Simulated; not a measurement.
## Worked sum: reaction energy

Subject: the reaction energy. Reaction: Mg (hcp) + Na (bcc) + 1/2 F2 (gas) + H2 (gas) → NaMgH2F (Pnma). A negative value means that the right-hand side lies lower.

NaMgH2F (Pnma), 20 atoms in the cell, the relaxed perfect crystal repeated, atoms not moved again; this is a structure built by hand that this text hasn't matched to a measured one. Conventional cell: a = 5.4571 Å, b = 7.8505 Å, c = 5.3716 Å, α = 90.00°, β = 90.00°, γ = 90.00°.

Setting: static, neutral cells (PAW) whose structures rest at the PBE level. The program runs with its default PAW set. A dispersion term (D3(BJ), or D4 for r2SCAN) was computed beside these levels and is taken off wherever the name lacks it.

Total energies of the cells in eV, at zero smearing width. They compare only within one column; the weights balance every element.

```json
[
 {"cell": "NaMgH2F (Pnma)", "atoms": "20", "weight": "+1", "PBE": "-17014.14626"},
 {"cell": "Mg (hcp)", "atoms": "2", "weight": "−2", "PBE": "-3847.60604"},
 {"cell": "Na (bcc)", "atoms": "1", "weight": "−4", "PBE": "-1486.41625"},
 {"cell": "F2 (gas)", "atoms": "2", "weight": "−2", "PBE": "-1611.18697"},
 {"cell": "H2 (gas)", "atoms": "2", "weight": "−4", "PBE": "-31.74439"}
]
```

PBE: (-17014.14626) − 2 × (-3847.60604) − 4 × (-1486.41625) − 2 × (-1611.18697) − 4 × (-31.74439) = -23.918 eV; dividing by 4 gives -5.98 eV.

What follows from the PBE value: Per mole of the reaction as written, -5.979 eV × 96.485 = -576.9 kJ.
